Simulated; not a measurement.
Zn(O,S): Zn8O5S3

A 16-atom cell of Zn(O,S) started in the wurtzite structure, site fractions O 0.625, S 0.375, short-range order -0.24 in the first shell of the mixed sites (0 is random, a negative value favours unlike neighbours), space group Pm at the end.

The mixing enthalpy is taken against the end members in the wurtzite type (which need not be the stable form of ZnS), relaxed in the same cell and mesh.

Methods: PBE (plane waves to 420 eV, PAW); HSE06 (plane waves to 420 eV, PAW). Geometries and values that name no level are of the first. Spin–orbit coupling is left out; PBE gaps are too small against experiment. Its k-point mesh 3×4×4, Fermi–Dirac width 0.01 eV. HSE06 ran on meshes of its own (2×3×3); its edges and gaps are taken over the mesh and over extra points off it, mostly where PBE has its edges.

The volume per atom is 14.89 Å³ and the O–Zn bonds is 2.034 Å on average, from 1.991 to 2.068 (20). The S–Zn bonds is 2.319 Å on average, from 2.279 to 2.371 (12) and the mixing enthalpy per site of the mixed sublattice is 133 meV. The departure of the mean lattice parameter from Vegard's line comes out as -0.2 %. The PBE gap over the mesh and listed points off it comes out as 0.64 eV. The HSE06 gap (2×3×3 mesh) comes out as 1.91 eV and the gap bowing from this cell (PBE) comes out as 2.6 eV. The gap bowing from this cell (HSE06) comes out as 3.6 eV.

```
CELL_PARAMETERS angstrom
      7.00098     0.00000     0.00000
      0.00000     6.00975    -0.00934
      0.00000    -0.00870     5.66350
ATOMIC_POSITIONS crystal
  Zn 0.99549 0.36556 0.02586
  Zn 0.50451 0.36556 0.02586
  Zn 0.25000 0.80297 0.96147
  Zn 0.75000 0.80371 0.02169
  Zn 0.25000 0.20932 0.46101
  Zn 0.75000 0.15378 0.45884
  Zn 0.52583 0.65145 0.52226
  Zn 0.97417 0.65145 0.52226
  O  0.98826 0.34164 0.37692
  O  0.51174 0.34164 0.37692
  S  0.25000 0.82280 0.37554
  O  0.75000 0.81843 0.37972
  S  0.25000 0.18025 0.86966
  S  0.75000 0.15959 0.87246
  O  0.50920 0.66593 0.87877
  O  0.99080 0.66593 0.87877
```
